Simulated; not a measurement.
Start of a relaxation of a free triangular strip chain of Pt atoms:

```yaml
crystal:
  lattice:
    - [13.50000, 0.00000, 0.00000]
    - [0.00000, 11.00000, 0.00000]
    - [0.00000, 0.00000, 2.59200]
  atoms:
    - { symbol: Pt, position: [0.42000, 0.50000, 0.00000], spin: 0.5 }
    - { symbol: Pt, position: [0.58000, 0.50000, 0.50000], spin: 0.5 }
```

The numbers are results of PBE (plane waves to 420 eV, PAW), not measurements. Mesh 1×1×116. Collinear spin, started with parallel moments. It repeats along c; a and b span vacuum. A hypothetical model. Values not marked SOC lack spin–orbit coupling. Fermi–Dirac width 0.02 eV. Atoms and the period are free.

**Question.** What does it relax into, and how much energy is released?

**Answer.** The free energy falls by 0.131 eV a period.

```yaml
crystal:
  lattice:
    - [13.50000, 0.00000, 0.00000]
    - [0.00000, 11.00000, 0.00000]
    - [0.00000, 0.00000, 2.47610]
  atoms:
    - { symbol: Pt, position: [0.41357, 0.50000, 0.00000] }
    - { symbol: Pt, position: [0.58643, 0.50000, 0.50000] }
```
